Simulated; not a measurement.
Input:

```
CELL_PARAMETERS angstrom
      2.56397     0.00000     0.00000
      0.00000     2.56397     0.00000
      1.28198     1.28198     1.81300
ATOMIC_POSITIONS crystal
  B  0.00000 0.00000 0.00000
  N  0.25000 0.75000 0.50000
```

Space group of this cell: F-43m, zinc blende. The cell is taken as given; by r2SCAN its mean pressure is -5.2 GPa.

The current runs along the normal of the first two printed vectors, the (001) plane. All runs by the program, plane waves and PAW, without spin-orbit coupling; the base is r2SCAN.

```json
[
 {"run": "base", "mean pressure (GPa)": "-5.2", "gap (eV)": "4.99", "mid-gap κ (1/Å)": "0.396"},
 {"run": "all lengths scaled by 0.98", "mean pressure (GPa)": "20.1", "gap (eV)": "5.06", "mid-gap κ (1/Å)": "0.397"},
 {"run": "all lengths scaled by 1.02", "mean pressure (GPa)": "-25.0", "gap (eV)": "4.90", "mid-gap κ (1/Å)": "0.395"},
 {"run": "lengths across the current scaled by 0.98, ions clamped", "mean pressure (GPa)": "11.1", "gap (eV)": "…", "mid-gap κ (1/Å)": "…"},
 {"run": "lengths across the current scaled by 1.02, ions clamped", "mean pressure (GPa)": "-18.9", "gap (eV)": "…", "mid-gap κ (1/Å)": "…"},
 {"run": "lengths along the current scaled by 0.97, ions clamped", "mean pressure (GPa)": "6.8", "gap (eV)": "4.47", "mid-gap κ (1/Å)": "0.408"},
 {"run": "lengths along the current scaled by 1.03, ions clamped", "mean pressure (GPa)": "-15.6", "gap (eV)": "…", "mid-gap κ (1/Å)": "…"}
]
```

Question: Complete the blanks.

Answer: 
- lengths across the current scaled by 0.98, ions clamped, gap (eV): 4.84
- lengths across the current scaled by 0.98, ions clamped, mid-gap κ (1/Å): 0.394
- lengths across the current scaled by 1.02, ions clamped, gap (eV): 4.59
- lengths across the current scaled by 1.02, ions clamped, mid-gap κ (1/Å): 0.402
- lengths along the current scaled by 1.03, ions clamped, gap (eV): 4.68
- lengths along the current scaled by 1.03, ions clamped, mid-gap κ (1/Å): 0.391
